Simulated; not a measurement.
Start of a relaxation of zinc blende BP, (110) cell, strained to ZnO (held in plane at the lattice of ZnO):

```
CELL_PARAMETERS angstrom
      3.26561     0.00000     0.00000
      0.00000     4.61815     0.00000
      0.00000     0.00000     3.16968
ATOMIC_POSITIONS crystal
  B  0.00000 0.00000 0.00000
  P  0.50000 0.25000 0.00000
  B  0.50000 0.50000 0.50000
  P  0.00000 0.75000 0.50000
```

Calculation: PBE (plane waves to 420 eV, PAW). Spin–orbit coupling is left out. Its k-point mesh 10×7×10, Fermi–Dirac width 0.01 eV.

Held fixed: cell quantities a, b, angles; free forces relaxed under 0.01 eV/Å.

Question: What does it relax into, and how much energy is released?

Answer: The energy falls by 0.009 eV, and the end has space group Imm2, which the start had and the run cannot lower.

```
CELL_PARAMETERS angstrom
      3.26561     0.00000     0.00000
      0.00000     4.61815     0.00000
      0.00000     0.00000     3.20529
ATOMIC_POSITIONS crystal
  B  0.00000 0.00066 0.00000
  P  0.50000 0.24934 0.00000
  B  0.50000 0.50066 0.50000
  P  0.00000 0.74934 0.50000
```
